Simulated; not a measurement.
A calculation on L1₂ (Cu3Au-type) Pt₃Co returned lattice constant a 3.871 Å, bulk modulus 244 GPa, formation enthalpy -0.290 eV/atom, magnetic moment on the Co site 2.41 μB.

### Question
Which level of theory produced these numbers?
(A) BLYP
(B) r²SCANh
(C) PBE-D3(BJ)
(D) HSE06

### Answer
B, r²SCANh

The others give: HSE06 3.880 Å, 230 GPa, 2.49 μB (no formation enthalpy, since its hcp Co reference ended in an abnormally stretched cell, a 2.494 Å and c 4.446 Å); PBE-D3(BJ) 3.843 Å, 253 GPa, -0.049 eV/atom, 1.95 μB; BLYP 3.963 Å, 184 GPa, -0.065 eV/atom, 2.04 μB.

Unless a cell is named, each level is at its own relaxed cell (BLYP 15.56, HSE06 14.60, PBE-D3(BJ) 14.19, r²SCANh 14.50 Å³/atom).

Spin-polarised runs: HSE06 (parallel moments), PBE-D3(BJ) (parallel moments), BLYP (parallel moments), r²SCANh (parallel moments).

Caveats: an element that serves as reference has a cell well above its measured volume (BLYP); the cell is over a tenth larger than the published one: the level's own overestimate, as the other three levels give much smaller cells for the same structure (BLYP). The program's density-functional and Hartree–Fock values are scalar-relativistic unless marked +SOC, with PAW data made under PBE.
